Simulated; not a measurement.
An input (Kohn–Sham DFT with the r2SCAN functional, run with PAW and 500 eV plane waves, without spin-orbit coupling, earlier PAW set):

Input:
```yaml
crystal:
  lattice:
    - [2.7171157367, 0, 0]
    - [0, 2.7171157367, 0]
    - [1.3585578683, -1.3585578683, 1.9954899623]
  atoms:
    - { symbol: Pt, position: [0, 0, 0] }
basis: { ecutwfc: 500, ecutrho_ratio: 4, xc_grid: 4, fft_grid_basis: typed }
kpoints: { mp_grid: { grid: [29, 29, 29] } }
hamiltonian:
  xc: r2scan
  dispersion: none
  pseudopotentials: { paw: { folder: ./paw }, kind: paw }
scf: { occupations: { method: fermi_dirac, width: 0.1 } }
relax: { f_tol: 0.005, max_steps: 50, cell: { stress_tol: 0.01, fix: [a, b, gamma] } }
output: { forces: true, stress: true }
checkpoint: { write: state.ck, write_every: 1000 }
```

### Question
Which symmetry and how many k-points will the program report, and about how many plane waves at Γ?

### Answer
Space group I4/mmm (ITA 139) with 16 operations, k-points 1800 of 24389, and 347 plane waves at Γ.

### Question
And the final pressure?

### Answer
4.90 GPa (compression positive).

The cells carry an imposed strain or load. Whether these cells are dynamically stable was not tested. The final runs are not spin-polarised. The cell was made from Pt in the fcc (Cu type) structure (space group Fm-3m, No. 225) by this change: biaxial strain −2.51 %, plane normal [001], relaxed out of plane.
